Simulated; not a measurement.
# A computed series for Pd: response to strain

The parent structure is Pd in the fcc (Cu type) structure (space group Fm-3m, No. 225; relaxed with 0.1 eV smearing).

```
Pd
1.0
    0.00000     1.97275     1.97275
    1.97275     0.00000     1.97275
    1.97275     1.97275     0.00000
Pd
1
Direct
  0.00000   0.00000   0.00000
```

Cartesian axes are those of the cell as printed.

Strains are applied to the cell and any free atomic positions relax.

All numbers come from an electronic-structure code, PBE, PAW, cutoff 420 eV, spin-orbit coupling left out.

Notes on the quantities. energy relative to the base: free energy F.

```json
[
 {"variant": "base", "shortest interatomic distance": "2.790 Å", "energy relative to the base": "0 meV/atom"},
 {"variant": "uniaxial strain ε_zz = −2.00 %", "shortest interatomic distance": "[?]", "energy relative to the base": "[?]"},
 {"variant": "uniaxial strain ε_zz = −1.50 %", "shortest interatomic distance": "[?]", "energy relative to the base": "+2.2 meV/atom"},
 {"variant": "uniaxial strain ε_zz = −1.00 %", "shortest interatomic distance": "2.776 Å", "energy relative to the base": "+1.0 meV/atom"},
 {"variant": "uniaxial strain ε_zz = −0.50 %", "shortest interatomic distance": "[?]", "energy relative to the base": "+0.2 meV/atom"},
 {"variant": "uniaxial strain ε_zz = +0.50 %", "shortest interatomic distance": "2.790 Å", "energy relative to the base": "+0.2 meV/atom"},
 {"variant": "uniaxial strain ε_zz = +1.00 %", "shortest interatomic distance": "2.790 Å", "energy relative to the base": "+1.0 meV/atom"},
 {"variant": "uniaxial strain ε_zz = +2.00 %", "shortest interatomic distance": "2.790 Å", "energy relative to the base": "+3.7 meV/atom"},
 {"variant": "uniaxial strain ε_zz = +2.50 %", "shortest interatomic distance": "2.790 Å", "energy relative to the base": "+5.7 meV/atom"},
 {"variant": "uniaxial strain ε_zz = +3.00 %", "shortest interatomic distance": "2.790 Å", "energy relative to the base": "+8.2 meV/atom"}
]
```

Question: Some entries are withheld; estimate them.

Answer: 
- uniaxial strain ε_zz = −2.00 %, shortest interatomic distance: 2.762 Å
- uniaxial strain ε_zz = −2.00 %, energy relative to the base: +4.0 meV/atom
- uniaxial strain ε_zz = −1.50 %, shortest interatomic distance: 2.769 Å
- uniaxial strain ε_zz = −0.50 %, shortest interatomic distance: 2.783 Å

Stability against distortions was not tested. All final runs are without spin polarisation. Pd lies near a magnetic instability that expansion can trigger; it was not tested.
